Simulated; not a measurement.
**Antifluorite Na2Te**

All values below come from LDA (PAW).

Settings: plane-wave cutoff 520 eV, 8×8×8 k mesh, Fermi–Dirac smearing 0.01 eV, scalar-relativistic PAW data made under PBE.

Cell (relaxed at this level):

```xyz
3
Lattice="0.0000 3.5562 3.5562 3.5562 0.0000 3.5562 3.5562 3.5562 0.0000" Properties=species:S:1:pos:R:3 pbc="T T T"
Na     1.7781     1.7781     1.7781
Na     5.3343     5.3343     5.3343
Te     0.0000     0.0000     0.0000
```

```json
{
  "band_gap": "2.06 eV (on the SCF k mesh)",
  "bulk modulus B0": "23.0 GPa"
}
```

Note: the bulk modulus is −V dP/dV from two relaxed cells at ±2 % in volume; the volume lies 8 % below that of the published cell.

Spin–orbit coupling is not included; with these elements it can move the gap by several tenths of an eV or more.

Static lattice: no zero-point or thermal effects.

Computing time: very roughly 40 core-seconds.
